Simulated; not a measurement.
Terminations of the (115) surface of silicon, measured from the surface '2 pairs of surface atoms bonded, B on one of 6 surface atoms (three bonds, no cap there), Cl on every dangling bond elsewhere'. Atoms come from or go to: B: alpha boron, C: graphite, Cl: ½ Cl2(g), Ge: germanium, H: ½ H2(g), O: ½ O2(g), P: black phosphorus, Si: silicon. ΔE is the energy of forming the row's surface from that one (negative: more stable at these reservoirs); the vacuum level's shift is aligned on the shared bottom. No zero-point or thermal terms. These are constructed structures in small cells; real faces may alloy, dewet or reconstruct in larger ones, and not all known structures of the face are among them. Slabs of about 16 Å, Fermi-Dirac smearing of 0.025 eV. Bottom of the slabs: built like the top, H on every dangling bond, free. Relaxed from the named starts with such symmetry as they have, on meshes of like density; energies extrapolated to zero smearing; spin only where a row says so; no spin-orbit coupling, no U. Brackets mark spin-polarised runs, whose order is one that fits the cell. Where a second, spin-polarised start was run, the lower counts. A dash marks a value that is undefined for that row (no clear gap, or no work function of a gapped slab) or was not read reliably on its mesh.

Calculation: PBE (plane waves to 420 eV, PAW).

```json
[
 {"surface": "2 pairs of surface atoms bonded, one Cl, on a paired Si at depth 1.1 Å [spin, 1.0 μB a cell]", "atoms added per 1x1": "-0.5 B, -2 Cl, +0.5 Si", "ΔE per 1x1 (eV)": "4.44", "slab gap (eV)": "(withheld)", "shift of the vacuum level (eV)": "-0.61"},
 {"surface": "2 pairs of surface atoms bonded, Cl on 5 of 6 dangling bonds, none on a paired Si at depth 0.0 Å [spin, 1.0 μB a cell]", "atoms added per 1x1": "-0.5 B, +0.5 Si", "ΔE per 1x1 (eV)": "-0.16", "slab gap (eV)": "0.61", "shift of the vacuum level (eV)": "-0.09"},
 {"surface": "2 pairs of surface atoms bonded, C on one of 6 atoms under the surface, no caps (1 Si–Si bonds formed)", "atoms added per 1x1": "-0.5 B, +0.5 C, -2.5 Cl", "ΔE per 1x1 (eV)": "6.47", "slab gap (eV)": "0.38", "shift of the vacuum level (eV)": "-0.77"},
 {"surface": "2 pairs of surface atoms bonded, Ge on one of 6 surface atoms, H on every dangling bond", "atoms added per 1x1": "-0.5 B, -2.5 Cl, +0.5 Ge, +3 H", "ΔE per 1x1 (eV)": "3.10", "slab gap (eV)": "1.20", "shift of the vacuum level (eV)": "-1.08"},
 {"surface": "2 pairs of surface atoms bonded, Ge on all atoms bonded under the surface atoms, no caps", "atoms added per 1x1": "-0.5 B, -2.5 Cl, +3 Ge, -2.5 Si", "ΔE per 1x1 (eV)": "(withheld)", "slab gap (eV)": "0.51", "shift of the vacuum level (eV)": "-0.74"},
 {"surface": "2 pairs of surface atoms bonded, B on one of 6 surface atoms (three bonds, no cap there), Cl on every dangling bond elsewhere (2 B–Si bonds formed)", "atoms added per 1x1": "none", "ΔE per 1x1 (eV)": "0.00", "slab gap (eV)": "0.85", "shift of the vacuum level (eV)": "0.00"},
 {"surface": "2 pairs of surface atoms bonded, OH on every dangling bond (like top atoms buckled by 0.5 Å)", "atoms added per 1x1": "-0.5 B, -2.5 Cl, +3 H, +3 O, +0.5 Si", "ΔE per 1x1 (eV)": "-6.03", "slab gap (eV)": "1.15", "shift of the vacuum level (eV)": "-1.09"},
 {"surface": "2 pairs of surface atoms bonded, CH3 on every dangling bond", "atoms added per 1x1": "-0.5 B, +3 C, -2.5 Cl, +9 H, +0.5 Si", "ΔE per 1x1 (eV)": "0.63", "slab gap (eV)": "1.19", "shift of the vacuum level (eV)": "-1.97"},
 {"surface": "2 pairs of surface atoms bonded, one H, on a paired Si at depth 0.0 Å [spin, 1.0 μB a cell]", "atoms added per 1x1": "-0.5 B, -2.5 Cl, +0.5 H, +0.5 Si", "ΔE per 1x1 (eV)": "5.42", "slab gap (eV)": "0.40", "shift of the vacuum level (eV)": "-0.77"},
 {"surface": "2 pairs of surface atoms bonded, Ge on one of 6 surface atoms, no caps", "atoms added per 1x1": "-0.5 B, -2.5 Cl, +0.5 Ge", "ΔE per 1x1 (eV)": "(withheld)", "slab gap (eV)": "0.44", "shift of the vacuum level (eV)": "-0.79"},
 {"surface": "2 pairs of surface atoms bonded, P on one of 6 surface atoms (three bonds, no cap there), H on every dangling bond elsewhere", "atoms added per 1x1": "-0.5 B, -2.5 Cl, +2.5 H, +0.5 P", "ΔE per 1x1 (eV)": "2.93", "slab gap (eV)": "1.20", "shift of the vacuum level (eV)": "-0.94"},
 {"surface": "2 pairs of surface atoms bonded, Ge on the surface atoms and those under them, H on every dangling bond", "atoms added per 1x1": "-0.5 B, -2.5 Cl, +6 Ge, +3 H, -5.5 Si", "ΔE per 1x1 (eV)": "(withheld)", "slab gap (eV)": "1.15", "shift of the vacuum level (eV)": "-1.13"}
]
```

**Question.** Fill in the missing entries.

**Answer.** 
- 2 pairs of surface atoms bonded, one Cl, on a paired Si at depth 1.1 Å [spin, 1.0 μB a cell], slab gap (eV): 0.47
- 2 pairs of surface atoms bonded, Ge on all atoms bonded under the surface atoms, no caps, ΔE per 1x1 (eV): 5.76
- 2 pairs of surface atoms bonded, Ge on one of 6 surface atoms, no caps, ΔE per 1x1 (eV): 5.52
- 2 pairs of surface atoms bonded, Ge on the surface atoms and those under them, H on every dangling bond, ΔE per 1x1 (eV): 3.58
